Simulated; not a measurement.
Given:

```xyz
2
Lattice="3.4586 0.0000 0.0000 1.7293 2.9952 0.0000 1.7293 -0.9984 2.7706" Properties=species:S:1:pos:R:3 pbc="T T T"
Ca     0.0000     0.0000     0.0000
O      1.7293     0.9984     1.3853
```

No spin polarisation.

The values are results of PBE (PAW; 420 eV plane waves; no SOC), not measurements. Settings: 12×12×12 k-points, 0.05 eV Fermi–Dirac smearing.

Question: Predict the band gap and pressure.

Answer: 
- Band gap: 3.62 eV
- Pressure (mean of the normal stresses, compression positive): -1.85 GPa

The cells carry an imposed strain or load. No phonon test of stability was made. The cell was made from CaO in the rock salt structure (space group Fm-3m, No. 225) by this change: biaxial strain +1.25 %, plane normal [111], relaxed out of plane.
